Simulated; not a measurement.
A run: ZrO2 with a change (x(Hf) = 0.75, 12 atoms, Pm-3m); r2SCAN, no spin-orbit coupling.

Input:

Input:
```yaml
crystal:
  lattice:
    - [5.0661604866, 0, 0]
    - [0, 5.0661604866, 0]
    - [0, 0, 5.0661604866]
  atoms:
    - { symbol: Hf, position: [0, 0.5, 0] }
    - { symbol: Zr, position: [0.5, 0.5, 0.5] }
    - { symbol: Hf, position: [0, 0, 0.5] }
    - { symbol: Hf, position: [0.5, 0, 0] }
    - { symbol: O, position: [0.2492565481, 0.7507434519, 0.2492565481] }
    - { symbol: O, position: [0.7507434519, 0.7507434519, 0.7507434519] }
    - { symbol: O, position: [0.2492565481, 0.2492565481, 0.7507434519] }
    - { symbol: O, position: [0.7507434519, 0.2492565481, 0.2492565481] }
    - { symbol: O, position: [0.7507434519, 0.2492565481, 0.7507434519] }
    - { symbol: O, position: [0.2492565481, 0.2492565481, 0.2492565481] }
    - { symbol: O, position: [0.7507434519, 0.7507434519, 0.2492565481] }
    - { symbol: O, position: [0.2492565481, 0.7507434519, 0.7507434519] }
basis: { ecutwfc: 500, ecutrho_ratio: 4, xc_grid: 4, fft_grid_basis: typed }
kpoints: { mp_grid: { grid: [7, 7, 7] } }
hamiltonian:
  xc: r2scan
  dispersion: none
  pseudopotentials: { kind: paw }
scf: { occupations: { method: fermi_dirac, width: 0.05 }, convergence: { dr2_threshold: 0.0000000012 } }
output: { forces: true, stress: true }
checkpoint: { write: state.ck, write_every: 1000 }
```

Output (explanatory and most iteration lines left out):

```
Pseudopotential: Hf, paw, valence charge 26
Pseudopotential: Zr, paw, valence charge 12
Pseudopotential: O, paw, valence charge 6
Crystal: 12 atoms, lattice volume = 130.028 Å³
Basis set: ecut = 500 eV, 3287 PW (Γ), exchange–correlation on 160×160×160 points (64 copies of the dense FFT grid, shifted against one another)
Bands: 81, of which v1, the nominal top of the filled ones, is band 69 counted from 1 (68 counted from 0)
Symmetry: 48 space group operations
Space group: Pm-3m (ITA 221), of the structure as read, at distance tolerance 5.1e-5 Å
k-points: 20 of 343
Functional: x = r2scan, c = r2scan; τ floored in thin density (d = 2e-4 eV/Å³)
SCF iter   1: F=—  HF=-55966.371781 eV  |F-HF|=—  |Δ(HF+E_count)|=         —  Δρ=1.27e-2  dr2=2.20e-1  dr2_τ=8.73e-1  ethr=1.77e-3  ⟨swp⟩=6.0  Hψ=5162  notcnv=0  defer=2
SCF iter   2: F=—  HF=-55966.627415 eV  |F-HF|=—  |Δ(HF+E_count)|=   2.56e-1  Δρ=6.02e-3  dr2=3.91e-2  dr2_τ=6.33e-3  ethr=1.60e-4  ⟨swp⟩=2.0  Hψ=3414  notcnv=0  defer=86
SCF 1 converged in 10 iterations: F = -55966.625316 eV  dr2 = 4.01e-11
SCF converged after 10 iterations
Free energy (F): -55966.625316 eV
Internal energy: -55966.625316 eV  (E = F + TS)
E sigma→0 (E₀):  -55966.625316 eV
Fermi energy:    16.840551 eV
--- Forces (eV/Å), atoms counted from 1 ---
  atom   1  Hf     0.00000000     0.00000000     0.00000000
  atom   2  Zr     0.00000000    -0.00000000     0.00000000
  atom   3  Hf     0.00000000     0.00000000     0.00000000
  atom   4  Hf    -0.00000000    -0.00000000     0.00000000
  atom   5  O      0.00037667    -0.00037667     0.00037667
  atom   6  O     -0.00037667    -0.00037667    -0.00037667
  atom   7  O      0.00037667     0.00037667    -0.00037667
  atom   8  O     -0.00037667     0.00037667     0.00037667
  atom   9  O     -0.00037667     0.00037667    -0.00037667
  atom  10  O      0.00037667     0.00037667     0.00037667
  atom  11  O     -0.00037667    -0.00037667     0.00037667
  atom  12  O      0.00037667    -0.00037667    -0.00037667
--- Stress (GPa, compression-positive) ---
       -0.004022       0.000000       0.000000
        0.000000      -0.004022       0.000000
        0.000000       0.000000      -0.004022
  P = ⅓ Tr σ = -0.0040 GPa (-0.040 kbar)
```

These are small ordered cells, not random alloys; other orderings at the same x differ. Spin-orbit coupling, missing from the scalar runs, can matter with Hf. Whether these cells are dynamically stable was not tested. The cell was made from ZrO2 by this change: x(Hf) = 0.75, 12 atoms, Pm-3m.
